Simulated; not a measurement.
## Input and output of a self-consistent single point for a (100) slab of TiB2 (cut from a parent of space group no. 191; 9 atoms in the cell) (unnamed code)

Computed with PBE (plane waves, PAW; the unnamed code).

Input as run:

Unnamed-code input:
```yaml
# TiB2
crystal:
  lattice:
    - [3.014850, 0.000000, 0.000000]
    - [0.000000, 3.213850, 0.000000]
    - [0.000000, 0.000000, 20.962496]
  atoms:
    - { symbol: Ti, position: [0.250000, 0.000000, 0.375446] }
    - { symbol: B, position: [0.750000, 0.500000, 0.333930] }
    - { symbol: B, position: [0.750000, 0.500000, 0.416963] }
    - { symbol: Ti, position: [0.750000, 0.000000, 0.499998] }
    - { symbol: B, position: [0.250000, 0.500000, 0.458481] }
    - { symbol: B, position: [0.250000, 0.500000, 0.541514] }
    - { symbol: Ti, position: [0.250000, 0.000000, 0.624554] }
    - { symbol: B, position: [0.750000, 0.500000, 0.583032] }
    - { symbol: B, position: [0.750000, 0.500000, 0.666070] }
basis:
  ecutwfc: 420.0
kpoints:
  mp_grid:
    grid: [10, 9, 1]
hamiltonian:
  xc: pbe
  pseudopotentials:
    kind: paw
scf:
  occupations:
    method: fermi_dirac
    width: 0.1
output:
  forces: true
  eigenvalues: true
  stress: true
```

Log, with long lists cut:

```
WARN the atoms were moved onto the symmetric positions of the space group found under crystal.symmetry.tolerance 1.0e-5 (fractional …
WARN dft: RAYON_NUM_THREADS=1 ignored (pool sized by the plan → 1); use --threads N
Pseudopotentials: kind: paw
Pseudopotential: Ti, paw, valence charge 12
Pseudopotential: B, paw, valence charge 3
Crystal: 9 atoms, lattice volume = 203.111 Å³
Basis set: ecut = 420 eV, 3967 PW (Γ), exchange–correlation on 48×48×288 points (8 copies of the dense FFT grid, shifted against one another)
Bands: 36, of which v1, the nominal top of the filled ones, is band 27 counted from 1 (26 counted from 0)
Symmetry: 8 space group operations
Space group: Pmmm (ITA 47), of the structure as read, at distance tolerance 5.9e-5 Å
k-points: 30 of 90
Initial density: superposition of atomic densities (neutral atoms: chi_scale 0, normalization atom), corrected by the library's trained network
Initial wavefunctions: pseudopotential atomic-orbital guess
Eigensolver: davidson
Functional: x = pbe(κ = 0.804, μ = 0.2195149727645171), c = pbe(β = 0.06672455060314922)
SCF iter   1: F=—  HF=-8438.207028 eV  |F-HF|=—  |Δ(HF+E_count)|=         —  Δρ=4.59e-3  dr2=1.23e-1  ethr=1.77e-3  ⟨swp⟩=6.6  Hψ=5184  notcnv=0
all-band conjugate gradients solve this SCF's bands
preconditioner: auto → LDOS
SCF iter   2: F=—  HF=-8438.196010 eV  |F-HF|=—  |Δ(HF+E_count)|=   1.10e-2  Δρ=2.28e-3  dr2=1.71e-2  ethr=2.29e-4  ⟨swp⟩=2.0  Hψ=1919  notcnv=0
SCF iter   3: F=—  HF=-8438.192484 eV  |F-HF|=—  |Δ(HF+E_count)|=   3.53e-3  Δρ=5.61e-4  dr2=9.79e-4  ethr=3.17e-5  ⟨swp⟩=3.3  Hψ=1936  notcnv=0
SCF iter   4: F=—  HF=-8438.192279 eV  |F-HF|=—  |Δ(HF+E_count)|=   2.05e-4  Δρ=1.00e-4  dr2=3.61e-5  ethr=1.81e-6  ⟨swp⟩=2.2  Hψ=1616  notcnv=0
SCF iter   5: F=—  HF=-8438.192383 eV  |F-HF|=—  |Δ(HF+E_count)|=   1.04e-4  Δρ=2.76e-5  dr2=1.84e-6  ethr=6.68e-8  ⟨swp⟩=2.7  Hψ=1937  notcnv=0
SCF iter   6: F=-8438.192385 eV  HF=-8438.192385 eV  |F-HF|=1.42e-7  |Δ(HF+E_count)|=   1.71e-6  Δρ=5.74e-6  dr2=7.29e-8  ethr=1.85e-10  ⟨swp⟩=7.3  Hψ=6045  notcnv=0
SCF 1 converged in 6 iterations: F = -8438.192385 eV  dr2 = 7.29e-8
SCF converged after 6 iterations
Free energy (F): -8438.192385 eV
Harris-Foulkes:  -8438.192385 eV  (|F-HF|=1.42e-7)
Internal energy: -8438.112097 eV  (E = F + TS)
E sigma→0 (E₀):  -8438.152241 eV
Entropy (-TS):   -0.080288 eV (-8.921 meV/atom)
Fermi energy:    2.275077 eV
--- Per-component energies (eV) ---
  E_band       = -947.967814
  E_kinetic    = 1109.327584
  E_local      = -40357.939536  (includes V_loc(G=0)·N_el)
  E_nonlocal   = 89.159511
  E_hartree    = 19668.033798
  E_xc         = -487.300028
  E_vxc        = -597.669686  (∫ρ·V_xc dr)
  E_paw        = -3613.180416  (= ΣΔE_a)
  E_vpaw       = -526.893366  (= ΣTr[D̂ρ^β])
  E_aug_tail   = 0.000308  (compensation charges beyond the density's cutoff)
  E_ewald      = 15153.786682
  E_smearing   = -0.080288  (= −TS)
  E_closure    = 0.000000  (closes the sum)
  Σ components = -8438.192385   (vs F -8438.192385, Δ=0.00e0)
--- Forces (eV/Å), atoms counted from 1 ---
  atom   1  Ti     0.00000000     0.00000000    -1.21138733
  atom   2  B      0.00000000     0.00000000     0.97302767
  atom   3  B      0.00000000     0.00000000    -0.32441811
  atom   4  Ti    -0.00000000     0.00000000     0.00000000
  atom   5  B      0.00000000     0.00000000     0.01735583
  atom   6  B      0.00000000     0.00000000    -0.01735583
  atom   7  Ti     0.00000000     0.00000000     1.21138733
  atom   8  B      0.00000000     0.00000000     0.32441811
  atom   9  B      0.00000000     0.00000000    -0.97302767
  max |Σ_I F_I| component: 3.33e-16 eV/Å
--- Stress (GPa, compression-positive) ---
       -3.309036       0.000000       0.000000
        0.000000      -3.726993       0.000000
        0.000000       0.000000       0.513421
  P = ⅓ Tr σ = -2.1742 GPa (-21.742 kbar)
  The stress holds the Pulay correction. Without it, at fixed plane waves, as pw.x and ABINIT print it: P = -2.2519 GPa
--- Band table (eV; the first three rows and the last of 30) ---
  k-point 0: bands = ["-54.4289", "-54.3216", "-54.3175", "-30.8469", "-30.7798", "-30.6617", "-30.5522", "-30.5491", "-30.5392", "-30.5379", "-30.4220", "-30.4114", "-10.6108", "-9.2010", "-7.2691", "-4.8465", "-2.4976", "-0.6210", "-0.6046", [...]
  k-point 1: bands = ["-54.4271", "-54.3199", "-54.3159", "-30.8435", "-30.8036", "-30.6591", "-30.5740", "-30.5707", "-30.5367", "-30.5359", "-30.4198", "-30.4093", "-10.4577", "-9.0834", "-7.1102", "-4.8534", "-2.4741", "-1.0593", "-0.8545", [...]
  k-point 2: bands = ["-54.4226", "-54.3157", "-54.3116", "-30.8633", "-30.8348", "-30.6531", "-30.6288", "-30.6247", "-30.5309", "-30.5304", "-30.4141", "-30.4040", "-10.0314", "-8.7729", "-6.6673", "-4.8421", "-2.6490", "-2.0798", "-1.4567", [...]
  k-point 29: bands = ["-54.3814", "-54.2794", "-54.2794", "-30.9188", "-30.8359", "-30.7722", "-30.6833", "-30.6819", "-30.6819", "-30.6085", "-30.5762", "-30.5661", "-7.3490", "-6.8907", "-6.8134", "-4.8934", "-3.8957", "-3.3708", "-2.5476", [...]
```

The run converged in 6 iterations.

The starting cell has typed, rounded lattice constants, without a prior relaxation at this level. The slab is cut from that crystal, and its faces are unrelaxed. Its lattice was rescaled by up to half a per cent. Spin polarisation is off. Forces in this geometry exceed 1 eV/Å.
